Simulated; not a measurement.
## Worked sum: formation energy of AlAs (wurtzite, P6₃mc) from the elements

Subject: the formation energy of AlAs (wurtzite, P6₃mc) from the elements. Reaction: As (R-3m) + Al (fcc) → AlAs (wurtzite). The sign is products less reactants. The value is per atom of the solid.

AlAs (wurtzite, P6₃mc), 4 atoms in the cell; this is a cell whose start was taken from, or built on, an entry of a structure database, and that this text hasn't matched to a measured one. Conventional cell: a = b = 3.996 Å, c = 6.574 Å, α = β = 90.00°, γ = 120.00°.

Setting: static, neutral cells (PAW) whose structures rest at the PBE+D3(BJ) level. The program runs with its default PAW set. Other levels take these structures. The lattices are those relaxed with PBE+D3(BJ), so at other levels the solids can be strained, which adds to the spread. A dispersion term (D3(BJ), or D4 for r2SCAN) was computed beside these levels and is taken off wherever the name lacks it.

Total energies of the cells in eV, at zero smearing width. They compare only within one column; the weights balance every element.

```json
[
 {"cell": "AlAs (wurtzite)", "atoms": "4", "weight": "+1", "PBE": "-10789.18700", "LDA": "-10574.95645"},
 {"cell": "As (R-3m)", "atoms": "2", "weight": "−1", "PBE": "-9712.24168", "LDA": "-9547.34032"},
 {"cell": "Al (fcc)", "atoms": "1", "weight": "−2", "PBE": "-537.49609", "LDA": "-512.87901"}
]
```

PBE: (-10789.18700) − (-9712.24168) − 2 × (-537.49609) = -1.953 eV; dividing by 4 atoms gives -0.49 eV/atom.

LDA: (-10574.95645) − (-9547.34032) − 2 × (-512.87901) = -1.858 eV; dividing by 4 atoms gives -0.46 eV/atom.

What follows from the PBE value: A formula unit of AlAs has 2 atoms, so it forms with -0.4883 × 2 = -0.977 eV, or -94.3 kJ/mol at 96.485 kJ/mol per eV.
